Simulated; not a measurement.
Consider interstitial Cu in corundum, charge state +1. Level of theory: PBE, PAW (plane waves to 420 eV).

270-site cell at the relaxed PBE lattice, the Γ point alone, smearing 0.01 eV, spin-restricted, no finite-size correction. Energies are static. The charge state is imposed; whether it is stable for some Fermi level was not computed. Sites that were not tried may lie lower.

Barriers: single points on a 2×2×2 k-point mesh shifted by half a step along c at the bands' geometries.

The step: a concerted move, in which Cu travels most. Atoms about the jump, Cartesian Å from the middle of the jump, before and after:

```
atom     x0     y0     z0     x1     y1     z1
----  -----  -----  -----  -----  -----  -----
Cu1    0.08  -1.47   0.09  -0.08   1.47  -0.09
O2    -0.86  -0.01   1.25  -0.85  -0.14   1.31
O3     0.87   0.07  -1.08   0.89  -0.03  -1.17
O4    -1.65  -1.55  -1.08  -1.58  -1.59  -0.99
O5     1.80  -1.39   1.25   1.74  -1.34   1.19
Al6    0.08  -1.47  -2.12   0.08  -1.49  -1.88
Al7    0.07  -1.47   2.30   0.09  -1.57   2.03
O8    -0.72  -3.01   1.25  -0.67  -3.00   1.19
Al9   -2.38  -0.05  -0.16  -2.34  -0.06  -0.21
O10    1.01  -2.93  -1.08   1.01  -2.87  -1.01
Al11   0.08   1.36   0.34   0.09   1.27   2.11
Al12   2.53  -0.06  -0.16   2.42  -0.07  -0.19
O13   -1.39   1.30  -1.00  -1.60   1.21  -1.26
O14    1.74   1.18   1.18   1.79   1.21   1.30
Al15  -2.38  -2.89   0.34  -2.34  -2.86   0.32
Al16   0.08   1.33  -2.36   0.08   1.30  -2.43
O17   -3.06  -1.35   1.18  -3.07  -1.37   1.18
Al18   2.53  -2.89   0.34   2.48  -2.85   0.33
O19   -0.65  -0.18  -3.25  -0.65  -0.22  -3.26
Al20   0.07  -4.31  -0.16   0.08  -4.26  -0.16
O21    3.21  -1.59  -1.00   3.22  -1.59  -1.00
Al22  -2.35  -0.06   2.54  -2.36  -0.17   2.52
O23    0.83  -0.19   3.42   0.80  -0.06   3.33
```

Q: Give the saddle-point geometry and the barrier.

A: 
```json
[
 {"atom": "Cu1", "x": "-0.04", "y": "-0.81", "z": "0.04"},
 {"atom": "O2", "x": "-0.85", "y": "0.02", "z": "1.50"},
 {"atom": "O3", "x": "1.04", "y": "-0.04", "z": "-1.29"},
 {"atom": "O4", "x": "-1.64", "y": "-1.56", "z": "-1.02"},
 {"atom": "O5", "x": "1.75", "y": "-1.38", "z": "1.23"},
 {"atom": "Al6", "x": "0.15", "y": "-1.52", "z": "-2.11"},
 {"atom": "Al7", "x": "0.10", "y": "-1.56", "z": "2.26"},
 {"atom": "O8", "x": "-0.67", "y": "-2.95", "z": "1.21"},
 {"atom": "Al9", "x": "-2.43", "y": "0.01", "z": "-0.23"},
 {"atom": "O10", "x": "1.01", "y": "-2.87", "z": "-1.05"},
 {"atom": "Al11", "x": "0.15", "y": "1.48", "z": "1.36"},
 {"atom": "Al12", "x": "2.54", "y": "-0.06", "z": "-0.22"},
 {"atom": "O13", "x": "-1.46", "y": "1.28", "z": "-1.07"},
 {"atom": "O14", "x": "1.86", "y": "1.18", "z": "1.20"},
 {"atom": "Al15", "x": "-2.35", "y": "-2.84", "z": "0.34"},
 {"atom": "Al16", "x": "0.08", "y": "1.33", "z": "-2.22"},
 {"atom": "O17", "x": "-3.05", "y": "-1.32", "z": "1.19"},
 {"atom": "Al18", "x": "2.50", "y": "-2.87", "z": "0.32"},
 {"atom": "O19", "x": "-0.64", "y": "-0.21", "z": "-3.24"},
 {"atom": "Al20", "x": "0.08", "y": "-4.24", "z": "-0.17"},
 {"atom": "O21", "x": "3.24", "y": "-1.60", "z": "-1.01"},
 {"atom": "Al22", "x": "-2.38", "y": "-0.09", "z": "2.58"},
 {"atom": "O23", "x": "0.85", "y": "-0.19", "z": "3.41"}
]
```
It lies 1.63 eV above the start and 0.70 eV above the end. The saddle point's order was not checked.
